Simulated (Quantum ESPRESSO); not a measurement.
# One base run on InP (F-43m, 2 atoms in the cell) and variants with one or more settings moved

```xyz
2
Lattice="0.0000 2.9706 2.9706 2.9706 0.0000 2.9706 2.9706 2.9706 0.0000" Properties=species:S:1:pos:R:3 pbc="T T T"
In     0.0069     0.0111     0.0180
P      1.4922     1.4964     1.5033
```

Base run A: HSE06, PseudoDojo standard norm-conserving (PBE) pseudopotentials (Quantum ESPRESSO), self-consistent single point.

Its settings: ecutwfc = 70 Ry; occupations = smearing; smearing = fd; degauss = 0.000734986 Ry; input_dft = hse; nqx1 = 3; nqx2 = 3; nqx3 = 3; potentials = {In: In.upf, P: P.upf}; K_POINTS = automatic 3 3 3 0 0 0; conv_thr = 1e-10 Ry; mixing_beta = 0.4.

The starting cell comes from a database of computed structures (which also holds hypothetical and non-ambient phases and stackings), without a prior relaxation at this level. Its lattice was rescaled by a random factor within 2.5 % of one. Files with a d shell but no s and p semicore states in the valence can shift gaps that depend on exact exchange.

ΔF is the free energy per atom less that of run A. A dash stands where there is no value to compare (another energy zero or no entropy term, no result, no spin, no clean gap, or a mesh too coarse for one). Absolute energies have different zeros for different potentials, functionals, Hubbard and dispersion terms and are not compared across them.

Runs D sample the zone with one or two k-points, far too few for so small a cell. The shifted mesh of run H misses Γ, where InP has its direct gap, so its gap on the mesh is far above the true gap at this level.

Run A gave: gap on the mesh (eV) 1.118; k-points 14.

Runs:
- B: input_dft: hse → default; nqx1: 3 → default; nqx2: 3 → default; nqx3: 3 → default; pseudopotentials: {In: In.upf, P: P.upf} → {In: In.pbe-dn-rrkjus_psl.0.2.2.UPF, P: P.pbe-n-rrkjus_psl.1.0.0.UPF}; tstress: default → true; and 1 further keys [PBE]
- C: input_dft: hse → pbe0 [PBE0]
- D: nqx1: 3 → 1; nqx2: 3 → 1; nqx3: 3 → 1; K_POINTS: automatic 3 3 3 0 0 0 → automatic 1 1 1 0 0 0
- E: nqx1: 3 → 2; nqx2: 3 → 2; nqx3: 3 → 2; K_POINTS: automatic 3 3 3 0 0 0 → automatic 2 2 2 0 0 0
- F: ecutwfc: 70 Ry → 42 Ry
- G: ecutwfc: 70 Ry → 80 Ry
- H: K_POINTS: automatic 3 3 3 0 0 0 → automatic 3 3 3 1 1 1

**Question.** What does run F change against A?

**Answer.** The free energy rises by 1.76 eV/atom and the gap on the mesh goes from 1.118 to 1.096 eV.

**Question.** What does run B change against A?

**Answer.** The gap on the mesh goes from 1.118 to 0.456 eV.

```csv
run,ΔF (meV/atom),gap on the mesh (eV),k-points
A,0.00,1.118,14
B,–,0.456,4
C,–,1.862,14
D,–,–,1
E,–,1.296,8
F,1763.3,1.096,14
G,0.37,1.118,14
H,-181.3,2.383,56
```
